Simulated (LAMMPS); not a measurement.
Mo (bcc) at 3760 K and zero pressure, started from the melt, with several potentials, in cells of their own sizes.

Potentials compared:
- MEAM MoCoNiVFeAlCr_2nn.meam: classical MD, pair style meam, file MoCoNiVFeAlCr_2nn.meam (LAMMPS); Wang, J., Kwon, H., Kim, H.S. et al. A neural network model for high entropy alloy design. npj Comput Mater 9, 60 (2023).
- MEAM library.meam-Mo: classical MD, pair style meam, file library.meam (library.meam-Mo) (LAMMPS); Baskes, Phys Rev B, 46, 2727-2742 (1992)
- SNAP Mo_Zuo_JPCA2020.quadratic.snap: MD with a machine-learned potential, pair style snap, file Mo_Zuo_JPCA2020.quadratic.snap (LAMMPS); Y. Zuo, C. Chen, X, Li, Z. Deng, Y. Chen, J. Behler, G. Csányi, A. V. Shapeev, A. P. Thompson, M. A. Wood, S. P. Ong, "Performance and Cost Assessment of Machine Learning Interatomic Potentials" J. Phys. Chem. A 124, 4, 731-745 (2020)

```json
[
 {"potential": "MEAM MoCoNiVFeAlCr_2nn.meam", "state": "liquid", "volume": "18.042 ± 0.003 Å³/atom", "first peak of g(r)": "2.75 Å, height 2.5", "coordination number": "12.7 (counted to 3.82 Å)", "self-diffusion coefficient of Mo (not corrected for cell size)": "(5.03 ± 0.10) × 10^-5 cm²/s", "viscosity": "5.3 ± 0.2 mPa s", "mean phonon frequency": "5.5 THz", "rough cost (ms per atom and simulated ps)": "3 to 10"},
 {"potential": "MEAM library.meam-Mo", "state": "liquid", "volume": "20.51 ± 0.03 Å³/atom", "first peak of g(r)": "2.59 Å, height 2.2", "coordination number": "7.50 (counted to 3.38 Å)", "self-diffusion coefficient of Mo (not corrected for cell size)": "(6.2 ± 0.3) × 10^-5 cm²/s", "viscosity": "4.1 ± 0.4 mPa s", "mean phonon frequency": "5.2 THz", "rough cost (ms per atom and simulated ps)": "3 to 10"},
 {"potential": "SNAP Mo_Zuo_JPCA2020.quadratic.snap", "state": "spurious four-coordinated network, hardly diffusing", "volume": "25.59 ± 0.05 Å³/atom (still drifting)", "first peak of g(r)": "2.55 Å, height 2.6", "coordination number": "4.17 (counted to 3.26 Å)", "self-diffusion coefficient of Mo (not corrected for cell size)": "-", "viscosity": "-", "mean phonon frequency": "6.8 THz", "rough cost (ms per atom and simulated ps)": "100 to 300"}
]
```

Costs are rough: whole-run CPU time with set-up and analysis, from shared machines, in bands a factor of about three wide.

Caution: a run this short can hold a crystal over, or a liquid under, the potential's own melting point, which these runs don't give.

Caution: the potential MEAM library.meam-Mo is a first-neighbour MEAM set with a 4 Å cutoff, used here without a parameter file and away from the static properties it was fitted to.

Caution (row SNAP Mo_Zuo_JPCA2020.quadratic.snap): enthalpy drifts during the constant-pressure average: a transition or slow ageing; fluctuation values are void. The melt has collapsed into an open network with about four neighbours per atom, whose potential energy (-11.06 eV/atom at 3760 K) lies below that of the potential's own bcc crystal at 0 K (-10.85 eV/atom). This is a failure of the potential, not the structure of liquid Mo.

States go by the mean squared displacement: a species diffuses where it passes 1.5 Å², still rises and gives D over 1e-6 cm²/s; a crystal has left its structure where atoms lie 0.35 Å off their sites on average or a cubic box changes its shape by 3 %, or the axial ratios of another lie 8 % off the starting cell's, which the potential's own relaxation can also do.

Errors of D are the spread over four groups of atoms in one short run; a floor of about 5 %, a picked value, is safer.

Errors shown are sampling errors alone.
